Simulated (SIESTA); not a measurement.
Input and output of a self-consistent single point for a sheet of TiSe2 (3 atoms in the cell) (SIESTA)

Level of theory: SIESTA with GGA PBE, numerical atomic orbitals DZP, PseudoDojo PBE standard norm-conserving potentials (rewritten from UPF to PSML).

Input as run:

```
# files in the folder: Ti.psml Se.psml (PseudoDojo PBE standard)
SystemName  TiSe2
SystemLabel TiSe2

NumberOfAtoms                3
NumberOfSpecies              2
%block ChemicalSpeciesLabel
  1 22 Ti
  2 34 Se
%endblock ChemicalSpeciesLabel
LatticeConstant              1.0 Ang
%block LatticeVectors
     3.616017000    0.000000000    0.000000000
    -1.808009000    3.131563000    0.000000000
     0.000000000    0.000000000   16.940023000
%endblock LatticeVectors
AtomicCoordinatesFormat      Fractional
%block AtomicCoordinatesAndAtomicSpecies
     0.018784000    0.002394000    0.497143000  1
     0.343516000    0.649619000    0.587342000  2
     0.637701000    0.347988000    0.415515000  2
%endblock AtomicCoordinatesAndAtomicSpecies

XC.functional                GGA
XC.authors                   PBE
PAO.BasisSize                DZP
PAO.EnergyShift              0.01 Ry
MeshCutoff                   350 Ry
%block kgrid.MonkhorstPack
    6   0   0  0.0
    0   6   0  0.0
    0   0   1  0.0
%endblock kgrid.MonkhorstPack
OccupationFunction           MP
OccupationMPOrder            0
ElectronicTemperature        580.23 K

MaxSCFIterations             150
SCF.Mixer.Method             Pulay
SCF.Mixer.Weight             0.2
SCF.Mixer.History            8
SCF.DM.Tolerance             1.0E-04
Diag.ParallelOverK           true
WriteForces                  true
```

Log, with long lists cut:

```
reinit: Reading from file input.fdf

reinit: System Name: TiSe2
reinit: System Label: TiSe2

coor:   Atomic-coordinates input format  =     Fractional

siesta: Atomic coordinates (Bohr) and species
siesta:      0.12018   0.01417  15.91454  1        1
siesta:      0.12783   3.84431  18.80199  2        2
siesta:      3.16864   2.05932  13.30147  2        3

siesta: System type = slab

initatomlists: Number of atoms, orbitals, and projectors:      3    55    54

siesta: ******************** Simulation parameters ****************************
redata: Spin configuration                          = none
redata: Time-Reversal Symmetry                      = T
redata: Number of Atomic Species                    =        2
redata: Mesh Cutoff                                 =   350.0000 Ry
redata: Net charge of the system                    =     0.0000 |e|
redata: Min. number of SCF Iter                     =        0
redata: Max. number of SCF Iter                     =      150
redata: SCF convergence failure will abort job
redata: SCF mix quantity                            = Hamiltonian
redata: Mix DM or H after convergence               =   F
redata: Recompute H after scf cycle                 =   F
redata: Mix DM in first SCF step                    =   T
redata: No kicks to SCF
redata: DM Mixing Weight for Kicks                  =     0.5000
redata: Require Harris convergence for SCF          =   F
redata: Harris energy tolerance for SCF             =     0.000100 eV
redata: Require DM convergence for SCF              =   T
redata: DM tolerance for SCF                        =     0.000100
redata: Require EDM convergence for SCF             =   F
redata: EDM tolerance for SCF                       =     0.001000 eV
redata: Require H convergence for SCF               =   T
redata: Hamiltonian tolerance for SCF               =     0.001000 eV
redata: Require (free) Energy convergence for SCF   =   F
redata: (free) Energy tolerance for SCF             =     0.000100 eV
redata: Using DFT-D3 dispersion                     =   F
redata: Using Saved Data (generic)                  =   F
redata: Method of Calculation                       = Diagonalization
redata: Electronic Temperature                      =   580.2300 K
redata: Number of TDED substeps                     =        3
redata: Dynamics option                             = Single-point calculation
redata: Save all siesta data in one NC              =   F
redata: ***********************************************************************

%block SCF.Mixers
  Pulay
%endblock SCF.Mixers

%block SCF.Mixer.Pulay
  # Mixing method
  method pulay
  variant stable

  # Mixing options
  weight 0.2000
  weight.linear 0.2000
  history 8
%endblock SCF.Mixer.Pulay

DM_history_depth set to one: no extrapolation allowed by default for geometry relaxation
Size of DM history Fstack: 1
Total number of electrons:    44.000000
Total ionic charge:    44.000000

* ProcessorY, Blocksize:    1  56

* Orbital distribution balance (max,min):    55    55

k-point displ. along   1 input, could be:     0.00    0.50
k-point displ. along   2 input, could be:     0.00    0.50
 Kpoints in:           24 . Kpoints trimmed:           22

siesta: k-grid: Number of k-points = 22
siesta: k-points from Monkhorst-Pack grid
siesta: k-cutoff (effective) =     8.470 Ang
siesta: k-point supercell and displacements
siesta: k-grid:     6     0     0      0.000
siesta: k-grid:     0     6     0      0.000
siesta: k-grid:     0     0     1      0.000

diag: Algorithm                                     = D&C
diag: Parallel over k                               =   F
diag: Use parallel 2D distribution                  =   F
diag: Parallel block-size                           = 56
diag: Parallel distribution                         =     1 x     1
diag: Used triangular part                          = Lower
diag: Absolute tolerance                            =  0.100E-15
diag: Orthogonalization factor                      =  0.100E-05
diag: Memory factor                                 =  1.0000

superc: Internal auxiliary supercell:     7 x     7 x     1  =      49
superc: Number of atoms, orbitals, and projectors:    147   2695   2646

                        Single-point calculation

superc: Internal auxiliary supercell:     7 x     7 x     1  =      49
superc: Number of atoms, orbitals, and projectors:    147   2695   2646

outcell: Unit cell vectors (Ang):
        3.616017    0.000000    0.000000
       -1.808009    3.131563    0.000000
        0.000000    0.000000   16.940023

outcell: Cell vector modules (Ang)   :    3.616017    3.616018   16.940023
outcell: Cell angles (23,13,12) (deg):     90.0000     90.0000    120.0000
outcell: Cell volume (Ang**3)        :    191.8252
new_DM -- step:     1
Initializing Density Matrix...

Attempting to read DM from file... Failed...
DM filled with atomic data:

InitMesh: MESH = 36 x 36 x 192 = 248832
InitMesh: Mesh cutoff (required, used) =   350.000   355.039 Ry

stepf: Methfessel-Paxton step function
       Using Hermite-Gauss polynomials of order  0

        iscf     Eharris(eV)        E_KS(eV)     FreeEng(eV)     dDmax    Ef(eV) dHmax(eV)
   scf:    1    -8192.452154    -8206.084682    -8206.084682  1.579134 -3.777700 18.108828
   scf:    2    -8207.998934    -8211.625969    -8211.627437  0.366539 -5.060174  4.333342
   scf:    3    -8211.846264    -8212.241309    -8212.241546  0.112644 -4.657547  2.115817
   scf:    4    -8212.380381    -8212.345764    -8212.346545  0.046514 -4.743635  0.766059
   scf:    5    -8212.357545    -8212.364867    -8212.366032  0.038938 -4.801700  0.652887
   scf:    6    -8211.026305    -8211.957813    -8211.957817  0.086783 -4.585280  4.234302
   [... 3 lines left out ...]
   scf:   10    -8212.381827    -8212.380977    -8212.381734  0.002647 -4.789441  0.092496
   scf:   11    -8212.381297    -8212.381247    -8212.381956  0.001970 -4.784801  0.004723
   scf:   12    -8212.381218    -8212.381236    -8212.381953  0.000335 -4.785479  0.012308
   scf:   13    -8212.381252    -8212.381246    -8212.381956  0.000279 -4.784845  0.001423
   scf:   14    -8212.381245    -8212.381246    -8212.381957  0.000028 -4.784908  0.000033

SCF Convergence by DM+H criterion
max |DM_out - DM_in|         :     0.0000280987
max |H_out - H_in|      (eV) :     0.0000332968
SCF cycle converged after 14 iterations

Using DM_out to compute the final energy and forces

siesta: E_KS(eV) =            -8212.3812

siesta: E_KS - E_eggbox =     -8212.3812

siesta: Atomic forces (eV/Ang):
     1   -0.311852   -0.153080    1.056273
     2   -0.563789    0.286530    0.419352
     3    0.878794   -0.135973   -1.476199
   Tot    0.003153   -0.002523   -0.000573
   Max    1.476199
   Res    0.728937    sqrt( Sum f_i^2 / 3N )
   Max    1.476199    constrained

Stress tensor Voigt[x,y,z,yz,xz,xy] (kbar):       -4.49       -9.42      -22.67       -5.22       17.36       -7.98
(Free)E + p*V (eV/cell)    -8210.9220
Target enthalpy (eV/cell)    -8212.3820

siesta: Program's energy decomposition (eV):
siesta: Ebs     =     -1552.915557
siesta: Eions   =      9347.958013
siesta: Ena     =       622.436265
siesta: Ekin    =      4918.902863
siesta: Enl     =     -2880.040414
siesta: Eso     =         0.000000
siesta: Edftu   =         0.000000
siesta: DEna    =        30.576710
siesta: DUscf   =         0.689588
siesta: DUext   =         0.000000
siesta: Ex      =     -1472.709792
siesta: Ec      =       -84.278452
siesta: Exc     =     -1556.988244
siesta: Eharris =     -8212.381245
siesta: Etot    =     -8212.381246
siesta: FreeEng =     -8212.381957

siesta: Atomic forces (eV/Ang):
siesta:      1   -0.311852   -0.153080    1.056273
siesta:      2   -0.563789    0.286530    0.419352
siesta:      3    0.878794   -0.135973   -1.476199
siesta: ----------------------------------------
siesta:    Tot    0.003153   -0.002523   -0.000573

siesta: Stress tensor (static) (eV/Ang**3):
siesta:    -0.002802   -0.004983    0.010835
siesta:    -0.004983   -0.005879   -0.003255
siesta:     0.010835   -0.003255   -0.014152

siesta: Cell volume =        191.825179 Ang**3

siesta: Pressure (static):
siesta:                Solid            Molecule  Units
siesta:           0.00008289         -0.00000288  Ry/Bohr**3
siesta:           0.00761079         -0.00026429  eV/Ang**3
siesta:          12.19383393         -0.42343781  kBar

siesta: Electric dipole (a.u.)  =   -0.000000    0.000000   -0.052512
siesta: Electric dipole (Debye) =   -0.000000    0.000000   -0.133472
```

The run converged in 14 iterations.

The starting cell was generated: these elements placed on a structure prototype, without a prior relaxation; it need not be a known phase or ordering of this composition. Its atoms were displaced at random. Spin polarisation is off, so a magnetic state, if there is one, cannot be reached. Values carry the incompleteness of an atom-centred basis. Forces in this geometry exceed 1 eV/Å.
